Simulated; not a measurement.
**Effect of Te → Sb on TiTe2**

Base system: TiTe2 in the CdI2 type structure (space group P-3m1, No. 164; a = 3.697 Å, c = 6.384 Å; layered, stacked along the Cartesian z axis).

Now apply this change: Sb takes the place of Te on all its sites, then cell and atoms are relaxed.

Method: Kohn–Sham DFT with the PBE-D3(BJ) functional, run with PAW and 420 eV plane waves, no spin-orbit coupling. Γ-centred 16×16×7 mesh, Fermi–Dirac width 0.05 eV, for the changed cell.

```yaml
density: 7.38 g/cm³ (base 6.66 g/cm³)
c/a ratio: 1.966 (base 1.727)
space_group: P-3m1 (No. 164) (base P-3m1 (No. 164))
band_gap: zero (base zero)
```

Cost of the whole job for the changed cell (relaxation, final SCF and bands): roughly 4 core-minutes.

Whether these cells are dynamically stable was not tested. As relaxed here, TiSb2 is a hypothetical phase, not in the database extracts checked. The final runs are not spin-polarised. TiSb2 has a high density of states at the Fermi level and may be magnetic at this level.
